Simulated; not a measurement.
System: O vacancy in rutile GeO2 (charge state +2). These are PBE, PAW (plane waves to 420 eV) values and carry that method's errors.

72-site cell at the relaxed PBE lattice, one k-point at (0.250, 0.250, 0.250), smearing 0.01 eV, spin-restricted, no finite-size correction. Static, classical nuclei. The charge state is imposed; whether it is stable for some Fermi level was not computed. Forms of the defect that were not tried may lie lower.

Barriers: single points on a 2×2×2 k-point mesh shifted by half a step at the bands' geometries.

The step: a nearby O atom hops onto the vacant site. Atoms about the jump, Cartesian Å from the middle of the jump, before and after:

| atom | x0 | y0 | z0 | x1 | y1 | z1 |
|---|---|---|---|---|---|---|
| O1 | -0.24 | 1.06 | 0.70 | 0.24 | -1.06 | -0.70 |
| Ge2 | 1.24 | -0.15 | 0.85 | 1.32 | -0.44 | 0.71 |
| Ge3 | -1.11 | 1.98 | -0.74 | -1.21 | 2.09 | -0.88 |
| O4 | -0.24 | 1.06 | -2.19 | -0.26 | 1.14 | -2.18 |
| O5 | 1.86 | 0.46 | -0.74 | 1.94 | 0.64 | -0.70 |
| Ge6 | 1.24 | -0.15 | -2.34 | 1.13 | -0.25 | -2.19 |
| O7 | -2.51 | 0.62 | -0.74 | -2.42 | 0.61 | -0.73 |
| O8 | 0.29 | -1.10 | 2.15 | 0.24 | -1.06 | 2.11 |
| O9 | -1.91 | -1.60 | 0.66 | -1.99 | -1.66 | 0.71 |
| Ge10 | -1.29 | -2.68 | -0.75 | -1.11 | -2.51 | -0.74 |
| O11 | -1.91 | -1.60 | -2.15 | -1.96 | -1.64 | -2.19 |

Task: Predict the transition state.

Result: 
```
atom      x      y      z
----  -----  -----  -----
O1    -0.13  -0.01  -0.22
Ge2    1.32  -0.26   0.77
Ge3   -1.06   1.81  -0.82
O4    -0.17   1.17  -2.32
O5     2.15   0.58  -0.77
Ge6    1.23  -0.09  -2.25
O7    -2.53   0.61  -0.78
O8     0.28  -1.08   2.19
O9    -2.03  -1.69   0.71
Ge10  -1.28  -2.63  -0.72
O11   -1.94  -1.62  -2.15
```
It lies 1.52 eV above the start and 1.52 eV above the end. The saddle point's order was not checked.
